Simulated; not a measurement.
Input:

```xyz
2
Lattice="4.6704 0.0000 0.0000 0.0000 4.6704 0.0000 2.3352 -2.3352 3.3699" Properties=species:S:1:pos:R:3 pbc="T T T"
K      0.0000     0.0000     0.0000
Br     2.3352     2.3352     0.0000
```

No spin polarisation.

The values are results of PBE (PAW, no spin-orbit coupling), not measurements. k-mesh 9×9×9 (Γ-centred); smearing 0.05 eV (Fermi–Dirac).

Task: Predict the valence-band top at Γ, band gap, electron mass and gap character.

Result: The valence-band top at Γ (three highest levels, from the VBM) is 0.00, 0.00, -0.01 eV and the band gap comes out as 4.37 eV. The electron mass is 0.38 mₑ (at Γ) and the gap character is direct at Γ.

The cells carry an imposed strain or load. Effective masses come from finite differences of ±0.01 Å⁻¹. No phonon test of stability was made. The cell was made from KBr in the rock salt structure (space group Fm-3m, No. 225) by this change: biaxial strain −1.50 %, plane normal [001], relaxed out of plane.
